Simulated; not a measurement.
Starting structure for a constructed model of the (110) surface of bcc Ta, a layer of Mn in place of the third plane (bottom of the slab: a bare face, its two planes held).

```xyz
6
Lattice="2.8744 0.0000 0.0000 -0.9581 2.7100 0.0000 0.0000 0.0000 27.5000" Properties=species:S:1:pos:R:3 pbc="T T T"
Ta     0.9581     1.3550     8.0687
Ta     0.0000     0.0000    10.4156
Ta     0.9581     1.3550    12.7625
Mn     0.0000     0.0000    14.9235
Ta     0.9581     1.3550    17.0844
Ta     0.0000     0.0000    19.4313
```

The numbers are results of PBE (plane waves to 420 eV, PAW), not measurements.

Slab: 6 atoms, 11.4 Å thick at the start; k 14x14x1, smearing 0.1 eV, dipole-corrected; 2 atoms held, the rest relaxed; symmetry of the start imposed; spin-polarised, no spin-orbit, no U. Held atoms (counted from 1): 1, 2.

Question: Which atoms move most when this structure relaxes, how far, and what energy is gained?

Answer: the energy falls by 0.30 eV. The run ends with a moment of 0.3 μB a cell. In PBE it is, or lies within 0.01 eV a 1x1 cell of, the lowest of the 2 structures of its composition computed so far; larger cells were not tried. Moves over a fifth of the largest (Å, atoms counted from 1):

```tsv
atom	Δx	Δy	Δz
Ta6	0.00	0.00	-0.55
Ta5	0.00	0.00	-0.46
Mn4	0.00	0.00	-0.25
```

Path of the relaxation:

```csv
step,E − E_final (eV),largest force component (eV/Å)
1,0.303,0.678
2,0.142,0.668
3,0.044,0.376
4,0.002,0.175
5,0.000,0.006
6,0.000,0.005
```
